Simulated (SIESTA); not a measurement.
SIESTA run on KPO₄ (I-42d, 12 atoms in the cell): relaxation of cell and atoms.

Computed with GGA PBEsol, numerical atomic orbitals DZP, PseudoDojo PBEsol standard norm-conserving potentials (rewritten from UPF to PSML) (SIESTA).

```xyz
12
Lattice="-4.1372 4.1372 3.4891 4.1372 -4.1372 3.4891 4.1372 4.1372 -3.4891" Properties=species:S:1:pos:R:3 pbc="T T T"
K      0.0000     0.0000     3.4891
K      4.1372     0.0000     1.7445
P      0.0000     0.0000     0.0000
P      0.0000     4.1372     1.7445
O      3.5681     3.1528    -2.4267
O      3.1528     4.7063     2.4267
O      0.5691     0.9844     1.0624
O      0.9844    -0.5691     5.9158
O     -0.5691     5.1216     0.6822
O     -0.9844     3.5681     2.8069
O      0.5691     3.1528     0.6822
O      0.9844     4.7063     2.8069
```

Reference input (self-consistent single point, DFT, GGA PBEsol, numerical atomic orbitals DZP, PseudoDojo PBEsol standard norm-conserving potentials (rewritten from UPF to PSML)): XC.functional = GGA; XC.authors = PBEsol; potentials = PseudoDojo PBEsol standard; PAO.BasisSize = DZP; PAO.EnergyShift = 0.01 Ry; MeshCutoff = 400 Ry; kgrid.MonkhorstPack = 3 3 3; OccupationFunction = FD; ElectronicTemperature = 1160.45 K; MaxSCFIterations = 150; SCF.Mixer.Method = Pulay; SCF.Mixer.Weight = 0.2. This run's input differs from it in these lines:

```diff
@@ -52,2 +52,7 @@
 Diag.ParallelOverK           true
+MD.TypeOfRun                 Broyden
+MD.Steps                     40
+MD.MaxForceTol               0.02 eV/Ang
+MD.VariableCell              true
+MD.MaxStressTol              0.05 GPa
 WriteForces                  true
```

Output, abridged:

```
        iscf     Eharris(eV)        E_KS(eV)     FreeEng(eV)     dDmax    Ef(eV) dHmax(eV)
   scf:    1    -5578.629787    -5586.286589    -5586.395056  1.657465 -7.524217  3.427819
   scf:    2    -5591.613790    -5589.261282    -5589.377070  0.032376 -6.991965  1.800687
   scf:    3    -5590.535205    -5590.224459    -5590.360196  0.034956 -6.448964  0.905036
   scf:    4    -5590.220745    -5590.230798    -5590.396104  0.022484 -6.420386  0.212418
   scf:    5    -5590.221271    -5590.228773    -5590.397455  0.005530 -6.367427  0.110714
   scf:    6    -5590.230265    -5590.230227    -5590.397540  0.003346 -6.346817  0.091661
   scf:    7    -5590.233465    -5590.232119    -5590.399191  0.002305 -6.345014  0.029137
   scf:    8    -5590.232550    -5590.232399    -5590.399383  0.001154 -6.344175  0.015351
   scf:    9    -5590.232529    -5590.232464    -5590.399388  0.000109 -6.343537  0.010864
   scf:   10    -5590.232697    -5590.232582    -5590.399394  0.000299 -6.341560  0.000325
   scf:   11    -5590.232512    -5590.232547    -5590.399394  0.000018 -6.341478  0.000183
SCF Convergence by DM+H criterion
max |DM_out - DM_in|         :     0.0000179816
max |H_out - H_in|      (eV) :     0.0001834539
SCF cycle converged after 11 iterations

Using DM_out to compute the final energy and forces

siesta: E_KS(eV) =            -5590.2325

siesta: E_KS - E_eggbox =     -5590.2325

siesta: Atomic forces (eV/Ang):
     1   -0.000008   -0.000005   -0.000057
   [... lines left out ...]
siesta: Pressure (static):         -4.26140974  kBar
siesta: Pressure (total):         -4.26140974  kBar
No target stress found, assuming hydrostatic MD.TargetPressure.
Target stress (kBar)
outcell: Cell volume (Ang**3)        :    220.4610
        iscf     Eharris(eV)        E_KS(eV)     FreeEng(eV)     dDmax    Ef(eV) dHmax(eV)
siesta: Pressure (static):         -0.52076448  kBar
siesta: Pressure (total):         -0.52076448  kBar
outcell: Cell volume (Ang**3)        :    220.4610
siesta: FreeEng =     -5590.573724
   [... lines left out ...]
siesta:     11    0.046208    0.044031    0.023421
siesta:     12    0.016777    0.064699    0.000821
siesta: ----------------------------------------
siesta:    Tot   -0.004181   -0.004212    0.000837

siesta: Stress tensor (static) (eV/Ang**3):
siesta:     0.000716   -0.000406   -0.000147
siesta:    -0.000406    0.000720   -0.000162
siesta:    -0.000147   -0.000162   -0.000461

siesta: Constrained stress tensor (static) (eV/Ang**3):
siesta:     0.000716   -0.000406   -0.000147
siesta:    -0.000406    0.000720   -0.000162
siesta:    -0.000147   -0.000162   -0.000461

siesta: Cell volume =        220.461021 Ang**3

siesta: Pressure (static):
siesta:                Solid            Molecule  Units
siesta:          -0.00000354         -0.00000825  Ry/Bohr**3
siesta:          -0.00032504         -0.00075720  eV/Ang**3
siesta:          -0.52076448         -1.21316097  kBar
```

The relaxation ended unconverged, at its limit of 40 steps. It was run without spin polarisation. KPO₄ has too few electrons to fill the oxygen shells as in a normal phosphate (PO₄³⁻), so a magnetic state may lie lower and was not tried. 

The starting cell comes from a database of computed structures (which also holds hypothetical and non-ambient phases and stackings), without a prior relaxation at this level. Values carry the incompleteness of an atom-centred basis.

Cost on one core of a shared machine: roughly 30 min.
